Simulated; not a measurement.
Results of LDA (PAW) for NaNbO3 (Pm-3m, No. 221, 5 atoms in the cell; start mp-3136; high-temperature phase).

Settings: plane-wave cutoff 520 eV, 8×8×8 k mesh, Fermi–Dirac smearing 0.01 eV, no spin polarisation, scalar-relativistic PAW data made under PBE.

Cell (relaxed at this level):

```yaml
crystal:
  lattice:
    - [3.91464, 0.00000, 0.00000]
    - [0.00000, 3.91464, 0.00000]
    - [0.00000, 0.00000, 3.91464]
  atoms:
    - { symbol: Na, position: [0.00000, 0.00000, 0.00000] }
    - { symbol: Nb, position: [0.50000, 0.50000, 0.50000] }
    - { symbol: O, position: [0.50000, 0.50000, 0.00000] }
    - { symbol: O, position: [0.00000, 0.50000, 0.50000] }
    - { symbol: O, position: [0.50000, 0.00000, 0.50000] }
```

Q: Give the computed band gap and smallest direct gap on the k points sampled.

A: 
- band gap: 1.67 eV
- smallest direct gap on the k points sampled: 2.42 eV

Note: held by symmetry at 0 K, a high-temperature phase can be a saddle point.

Spin–orbit coupling is not included.

Static lattice: no zero-point or thermal effects.

A start named mp-… is a Materials Project structure, which need not be a measured phase.
